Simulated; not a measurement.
Subject: the energy of the free Zr(0001) sheet (cell A) over Zr (hcp, P6₃/mmc). Reaction: 2 Zr (hcp) → cell A. The sign is products less reactants. The value is per atom of the right-hand side.

Cell A: a sheet of composition Zr2 laid out as a (0001) plane of Zr (hcp, P6₃/mmc), 2 atoms, hexagonal cell of 3.23 Å (9.0 Å²), symmetry P-3m1 within 0.02 Å, 2.3 Å thick under 16 Å of vacuum, in-plane vectors held at the crystal's; planes from bottom to top: Zr × 2; all atoms within 0.5 Å of the crystal's sites, in a cell too small to show a reconstruction; a model cell; spin state with PBE: run without spin, k-point mesh 16×16×1.
```yaml
crystal:
  lattice:
    - [3.23091, 0.00000, 0.00000]
    - [1.61546, 2.79805, 0.00000]
    - [0.00000, 0.00000, 18.58312]
  atoms:
    - { symbol: Zr, position: [0.66667, 0.66667, 0.43754] }
    - { symbol: Zr, position: [0.00000, 0.00000, 0.56246] }
```

Reference: Zr (hcp, P6₃/mmc), 2 atoms in the cell, the relaxed perfect crystal repeated, atoms not moved again, k-point mesh 16×16×9 on the run's own vectors.

All numbers come from an electronic-structure code, plane waves with PAW, its PAW set soft_1, cutoff 420 eV, 500 eV for r2SCAN. The structures are at rest with PBE, within the held lattices; other levels are single points on them. Neutral cells; Fermi-Dirac smearing of at most 0.10 eV in the solids, energies taken to zero width. The lattices are those relaxed with PBE or held as stated, so at other levels the solids can be strained, which adds to the spread. A dispersion term (D3(BJ), or D4 for r2SCAN) was computed beside these levels and is taken off wherever the name lacks it. Nuclei at rest; no vibrational terms. Cell A has symmetry P-3m1 within 0.02 Å and got no random move, so less symmetric positions, which may lie lower, weren't tried.

### Question
Predict the value from PBE.

### Answer
860 meV/atom, for 2 Zr (hcp) → cell A.

### Question
How does the value move with the functional?

### Answer
| Functional | value (meV/atom) | less PBE |
|---|---|---|
| r2SCAN | 944 | 84 |

The levels shown span 84 meV/atom, from PBE (860) to r2SCAN (944).
